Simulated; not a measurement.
Start from SnO2 (space group P4_2/nmc, No. 137; a = 3.5578 Å, c = 5.4027 Å; a hypothetical phase, not in the database extracts checked; tetragonal-zirconia type, a distorted fluorite structure).

Levels (PAW): PBEsol (420 eV, no spin-orbit coupling); r2SCAN (500 eV, spin-orbit coupling left out); HSE06 (420 eV, spin-orbit coupling left out).

At the geometry relaxed with PBEsol, these levels gave the following band gaps, in shuffled order: (a) 1.57 eV, (b) 2.47 eV, (c) 0.93 eV.

### Question
Match each gap to its level.

### Answer
(a) r2SCAN; (b) HSE06; (c) PBEsol.

Single points use the geometry relaxed with PBEsol. HSE06 gaps are upper bounds (no full band path). Whether these cells are dynamically stable was not tested. No dispersion term is included in the PBEsol runs.
